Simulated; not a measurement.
Starting geometry of a relaxation of a model of amorphous Hf₁₈O₃₇Ba, as a machine-learned potential (CHGNet) left it. It is a model cell: composition and starting density were chosen by hand, and all elements were melted together.

```xyz
56
Lattice="9.0420 0.0000 0.0000 0.0000 9.0420 0.0000 0.0000 0.0000 9.0420" Properties=species:S:1:pos:R:3 pbc="T T T"
Hf     8.2278     7.5468     5.2112
Hf     6.1346     6.7211     2.7866
Hf     2.5777     2.6419     0.8477
Hf     5.4212     4.7574     0.2397
Hf     3.4234     1.5541     4.0087
Hf     6.3235     3.7239     4.2244
Hf     8.0413     4.6194     7.3038
Hf     0.5523     8.5984     2.4732
Hf     0.9585     7.0448     8.4772
Hf     0.2124     2.3420     4.9150
Hf     2.3264     4.1614     6.9060
Hf     3.6080     8.0222     1.2306
Hf     5.0069     6.2161     5.8039
Hf     9.0321     1.0119     8.5686
Hf     8.1236     3.5575     1.4109
Hf     2.9119     0.4859     7.4771
Hf     6.1730     0.9737     0.6598
Hf     6.2325     0.9493     5.9455
O      7.5568     5.1747     0.2594
O      1.8549     2.1765     7.8617
O      0.8975     7.4472     4.1955
O      5.9424     5.2316     7.3795
O      7.7292     7.8967     3.1422
O      8.2734     3.2708     3.4882
O      2.9604     7.6984     8.3356
O      8.1544     0.6062     5.3352
O      0.9937     8.8222     7.2174
O      6.9663     5.8055     4.7267
O      4.0801     0.8883     0.1066
O      1.0799     5.0660     8.2152
O      2.2989     2.7596     5.2591
O      1.7175     7.1108     1.5245
O      5.5964     1.7824     4.1272
O      6.9191     0.7510     7.9057
O      8.5636     6.6091     6.9644
O      8.6709     8.1873     0.4394
O      4.0919     0.7392     5.9438
O      6.4196     4.7327     2.3950
O      1.1918     1.1872     3.6046
O      4.6474     4.3484     4.9863
O      3.6367     3.9110     8.6181
O      5.6512     8.3411     1.5678
O      0.4819     4.1854     5.9066
O      3.0647     5.8914     6.2878
O      3.5770     2.8828     2.5400
O      3.2526     8.9923     2.8935
O      1.5652     0.8047     0.8903
O      6.0026     2.9256     0.7789
O      8.4213     2.9392     8.4452
O      4.4849     6.1506     1.3131
O      4.5798     6.8699     3.9257
O      7.1915     2.9957     5.9650
O      6.1781     8.0048     5.8671
O      8.0284     1.3881     1.4408
O      1.0906     3.7098     1.5470
Ba     2.3018     5.3556     3.5032
```

All values below come from PBE, scalar-relativistic without spin-orbit coupling (plane waves to 420 eV, PAW). Sampling: the zone centre alone; Fermi-Dirac width 0.02 eV; no spin polarisation. The cell may change its shape at fixed volume.

Bonds are counted up to Hf-Hf 3.34 Å, Hf-O 2.58 Å, Hf-Ba 4.04 Å, O-O 1.58 Å, O-Ba 3.37 Å, Ba-Ba 4.73 Å. Two cations that share two anions don't count as bonded, nor two that share one unless they lie closer than Hf-Hf 3.25 Å, Hf-Ba 3.93 Å, Ba-Ba 4.60 Å.

### Question
What does the relaxation do?

### Answer
The energy falls by 20 meV/atom in 14 steps, and the largest force component goes from 0.60 to 0.017 eV/Å. The calculation finished and met its thresholds. Stress components of up to 3.8 GPa stay. Mean coordination at one set of cut-offs (metal atoms count anions alone where O, N, F or Cl are present): Hf 6.06 to 6.17, O 3.22 to 3.22, Ba 10.00 to 8.00.

### Question
Which 12 atoms move most, and how (Å, apart from the cell's own change and a common shift)?

### Answer

```json
[
 {"atom": "O50", "dx": "0.36", "dy": "0.34", "dz": "-0.39"},
 {"atom": "O42", "dx": "-0.16", "dy": "0.38", "dz": "0.44"},
 {"atom": "O19", "dx": "0.35", "dy": "0.01", "dz": "-0.09"},
 {"atom": "Hf9", "dx": "-0.27", "dy": "-0.15", "dz": "0.18"},
 {"atom": "Hf6", "dx": "-0.12", "dy": "-0.05", "dz": "-0.30"},
 {"atom": "Hf13", "dx": "0.17", "dy": "-0.20", "dz": "-0.16"},
 {"atom": "O26", "dx": "0.07", "dy": "0.13", "dz": "0.26"},
 {"atom": "Ba56", "dx": "-0.21", "dy": "0.04", "dz": "0.21"},
 {"atom": "O51", "dx": "-0.08", "dy": "-0.17", "dz": "-0.22"},
 {"atom": "O23", "dx": "0.08", "dy": "0.24", "dz": "0.13"},
 {"atom": "O46", "dx": "-0.27", "dy": "0.03", "dz": "0.05"},
 {"atom": "Hf15", "dx": "0.22", "dy": "-0.05", "dz": "-0.15"}
]
```
